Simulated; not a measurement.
CH3 on the 1x1 (0001) surface of hcp Co, ferromagnetic, one in a 2x2 cell, started at the site 'hollow Co-Co-Co over Co at depth 2.0 Å'

Method: PBE (plane waves to 420 eV, PAW).

Model: 20-atom slab, 6.0 Å thick at the start under the adsorbate (thin: gaps and levels are the slab's own), 7x7x1 mesh, Fermi-Dirac 0.1 eV, dipole correction, 8 atoms held, the rest relaxed; held to the start's symmetry, so lower structures may exist; spin-polarised, no spin-orbit, no U, no dispersion correction. At the end it is bonded to 3 Co. In PBE it is, or lies within 0.03 eV of, the lowest of the starts that converged.

The adsorption energy against CH4(g) − ½ H2(g) is 0.53 eV and the work function of the top face comes out as 3.63 eV. The change of the work function is -1.35 eV, the change of the step from the bottom to the top vacuum level, against the clean slab is -1.34 eV and the energy released by relaxation comes out as 0.48 eV. The height of the binding atom over the mean of the host atoms within 0.3 Å of the top one is 1.626 Å, the magnetic moment of the cell is 26.51 μB and the nearest host atoms of the binding atom is Co at 2.15 Å, Co at 2.15 Å, Co at 2.15 Å. The largest move of a host atom comes out as 0.07 Å. The cost comes out as about 17 core-minutes (a rough figure).

A negative adsorption energy means that the adsorbate is more stable on the surface than in its reference.
